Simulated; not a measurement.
Cd: element substitutions

Base system: Cd in the hcp (Mg type) structure (space group P6_3/mmc, No. 194; a = 2.946 Å, c = 5.603 Å).

Each row replaces one element on all its sites; cell and atoms are relaxed.

Levels (PAW): PBEsol (420 eV, no SOC); r2SCAN (500 eV, scalar-relativistic without spin-orbit coupling); PBEsol+SOC (420 eV, noncollinear with spin-orbit coupling).

Pressures by level, all at the geometries relaxed with PBEsol:

```csv
case,PBEsol,r2SCAN,PBEsol+SOC
base,0.0 GPa,2.3 GPa,-0.2 GPa
Cd → Mg,0.0 GPa,0.1 GPa,0.0 GPa
Cd → Be,0.0 GPa,?,0.0 GPa
Cd → In,0.0 GPa,?,-0.1 GPa
```

### Question
Some entries are withheld; estimate them.

### Answer

- Cd → Be, r2SCAN: 1.1 GPa
- Cd → In, r2SCAN: 1.2 GPa

The other levels were not relaxed again; they use the same geometry. Differences between runs with and without spin-orbit coupling are approximate. Mg and Be are hcp in nature too, whereas hcp In is a hypothetical phase (real In is body-centred tetragonal). Each structure was relaxed in the symmetry of its start and not tested for stability.
